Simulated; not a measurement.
A periodic cell of SiC (zinc blende, 3C) whose third vector is tilted, so that it holds one planar fault; atoms relaxed along the normal.

```xyz
16
Lattice="3.0970 0.0000 0.0000 0.0000 3.0970 0.0000 2.5809 0.0000 17.5194" Properties=species:S:1:pos:R:3 pbc="T T T"
Si     0.0000     0.0000    16.9838
C      0.0000     1.5485     0.5408
Si     1.5485     1.5485     1.6558
C      1.5485     0.0000     2.7494
Si     0.0000     0.0000     3.8419
C      0.0000     1.5485     4.9342
Si     1.5485     1.5485     6.0276
C      1.5485     0.0000     7.1199
Si     0.0000     0.0000     8.2133
C      0.0000     1.5485     9.3057
Si     1.5485     1.5485    10.3989
C      1.5485     0.0000    11.4914
Si     0.0000     0.0000    12.5846
C      0.0000     1.5485    13.6769
Si     1.5485     1.5485    14.7698
C      1.5485     0.0000    15.8614
```

k-points: Γ-centred 8×8×2 mesh; occupations: Fermi-Dirac, 0.050 eV; spin polarisation not allowed. Spin-orbit coupling is left out.

**Question.** By how much is the crystal slipped, and what fault energy does PBE give against the unslipped cell?

**Answer.** On the {100} plane the upper crystal moved by 10/12 of 1/2<110>, a shift of (2.58, 0.00) Å; the fault energy is 1430 mJ/m² at the held height of the stack.
